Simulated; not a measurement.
Start of a relaxation of a free triangular strip chain of Cu atoms:

```
CELL_PARAMETERS angstrom
     13.50000     0.00000     0.00000
      0.00000    11.00000     0.00000
      0.00000     0.00000     2.48400
ATOMIC_POSITIONS crystal
  Cu 0.42333 0.50000 0.00000
  Cu 0.57667 0.50000 0.50000
```

Method: PBE (plane waves to 420 eV, PAW). Mesh 1×1×122. No spin polarisation, so a magnetic state wasn't tested. Periodic along z alone, with about 11 Å of vacuum beside it. A hypothetical model. Fermi–Dirac width 0.02 eV. Atoms and the period are free.

Problem. What does it relax into, and how much energy is released?

Solution. The free energy falls by 0.045 eV a period.

```
CELL_PARAMETERS angstrom
     13.50000     0.00000     0.00000
      0.00000    11.00000     0.00000
      0.00000     0.00000     2.37718
ATOMIC_POSITIONS crystal
  Cu 0.42320 0.50000 0.00000
  Cu 0.57680 0.50000 0.50000
```
